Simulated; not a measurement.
A structure of antipolar orthorhombic HfO2 with two Ga and one O vacancy, 48 sites off equilibrium:

```
CELL_PARAMETERS angstrom
     10.21160     0.00000     0.00000
      0.00000    10.09349     0.00000
      0.00000     0.00000     5.26872
ATOMIC_POSITIONS crystal
  Ga 0.38007 0.11233 0.46434
  Hf 0.87817 0.11458 0.47540
  Hf 0.11164 0.87067 0.54728
  Hf 0.62187 0.88594 0.54303
  Hf 0.36735 0.89732 0.94690
  Hf 0.87385 0.88381 0.98022
  Ga 0.10246 0.12289 0.05233
  Hf 0.62277 0.11251 0.04424
  Hf 0.12869 0.37573 0.54328
  Hf 0.62726 0.37921 0.53320
  Hf 0.37551 0.62223 0.45441
  Hf 0.87109 0.61049 0.47383
  Hf 0.12251 0.61025 0.03928
  Hf 0.62294 0.62136 0.04237
  Hf 0.38456 0.39362 0.94137
  Hf 0.87602 0.38094 0.97414
  O  0.50018 0.48276 0.25724
  O  0.00003 0.47833 0.26978
  O  0.00200 0.51673 0.74805
  O  0.50083 0.51951 0.73626
  O  0.25378 0.52151 0.74954
  O  0.74932 0.51938 0.76956
  O  0.25002 0.46325 0.22643
  O  0.74920 0.47835 0.24748
  O  0.26808 0.98467 0.62011
  O  0.75251 0.02139 0.74991
  O  0.27752 0.07715 0.12389
  O  0.75159 0.97952 0.26965
  O  0.00661 0.97389 0.26317
  O  0.49853 0.97304 0.24811
  O  0.50313 0.02189 0.76735
  O  0.00554 0.01840 0.78299
  O  0.30826 0.27535 0.64286
  O  0.80717 0.28665 0.63519
  O  0.19237 0.70833 0.37363
  O  0.68909 0.71158 0.37799
  O  0.43675 0.71497 0.12171
  O  0.94249 0.71180 0.14720
  O  0.05769 0.28516 0.88039
  O  0.55887 0.28690 0.87143
  O  0.05280 0.21386 0.37399
  O  0.54314 0.21519 0.36238
  O  0.44717 0.78238 0.63649
  O  0.93466 0.78116 0.65109
  O  0.18603 0.78911 0.88958
  O  0.69152 0.79037 0.88126
  O  0.80403 0.21268 0.14263
```

Method: PBE (plane waves to 420 eV, PAW). No spin–orbit coupling. Its k-point mesh 2×2×4, Fermi–Dirac width 0.01 eV.

Task: What forces act on the atoms (eV/Å, in the order given), and what is the pressure?

Result: 
```tsv
atom	Fx	Fy	Fz
Ga1	0.083	-0.065	0.005
Hf2	0.068	-0.046	0.091
Hf3	-0.047	0.286	-0.006
Hf4	0.102	-0.003	-0.067
Hf5	0.126	-0.097	0.111
Hf6	0.133	0.087	0.155
Ga7	-0.072	0.032	-0.008
Hf8	-0.078	-0.125	0.010
Hf9	-0.191	0.067	0.048
Hf10	-0.148	0.130	-0.098
Hf11	0.241	-0.156	0.085
Hf12	0.005	-0.117	-0.015
Hf13	-0.006	-0.215	-0.089
Hf14	0.126	-0.064	-0.088
Hf15	-0.038	-0.040	0.058
Hf16	-0.089	0.108	0.015
O17	-0.041	-0.214	0.065
O18	0.017	-0.059	0.055
O19	0.001	0.153	-0.025
O20	0.002	-0.022	-0.109
O21	-0.103	0.135	0.144
O22	0.008	0.120	0.056
O23	0.033	-0.046	0.002
O24	0.010	-0.098	-0.057
O25	0.012	0.131	-0.041
O26	0.024	0.099	-0.092
O27	-0.027	0.145	0.044
O28	0.051	-0.125	0.054
O29	0.013	-0.025	-0.209
O30	-0.164	-0.014	-0.004
O31	-0.052	0.258	-0.081
O32	0.034	0.070	0.119
O33	0.170	-0.162	-0.100
O34	0.027	-0.038	0.073
O35	0.033	0.045	-0.042
O36	0.045	-0.001	-0.004
O37	-0.120	0.142	0.012
O38	-0.008	-0.029	-0.048
O39	0.081	-0.173	0.018
O40	-0.021	-0.067	-0.025
O41	0.118	-0.045	-0.108
O42	-0.278	-0.093	-0.019
O43	-0.010	-0.067	0.006
O44	-0.098	0.057	0.045
O45	0.019	0.174	0.054
O46	-0.015	-0.010	-0.001
O47	0.024	-0.024	0.010
```

Pressure: -1.19 GPa.
